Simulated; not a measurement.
The reference is CsPbCl3 in the cubic perovskite structure (space group Pm-3m, No. 221; a = 5.736 Å). Axes: x, y, z lie along the cube axes.

All numbers come from PBE, spin-orbit coupling left out.

For the base:

The hole mass is 0.22 mₑ (at R), the pressure comes out as 0.00 GPa and the band gap is 2.21 eV.

The change: compressive biaxial strain of 3.00 % in the plane normal to [001], as in epitaxy on a mismatched substrate; the out-of-plane cell vector and the atoms relax.

Task: What does the calculation give for the hole mass after the change?

Result: The hole mass becomes 0.23 mₑ out of plane, 0.17 mₑ in plane (at R) (base: 0.22 mₑ (at R)).

Task: What happens to the ratio −ε⊥/ε∥?

Result: The ratio −ε⊥/ε∥ is 0.36.

Task: What happens to the pressure?

Result: The pressure (mean of the normal stresses, compression positive) goes from zero to 1.33 GPa.

Task: Predict the new band gap.

Result: The band gap shrinks by 0.41 eV (2.21 eV → 1.80 eV).

Task: Estimate the effect on the electron mass.

Result: The electron mass is 0.12 mₑ out of plane, 0.83 mₑ in plane (at R).

Spin-orbit coupling, missing from the scalar runs, can matter with Pb. Effective masses come from finite differences of ±0.01 Å⁻¹. Stability against distortions was not tested. Many cubic perovskites are stable only at high temperature; tilts and polar distortions were not tested. This is not the structure that CsPbCl3 has at room temperature and ambient pressure.
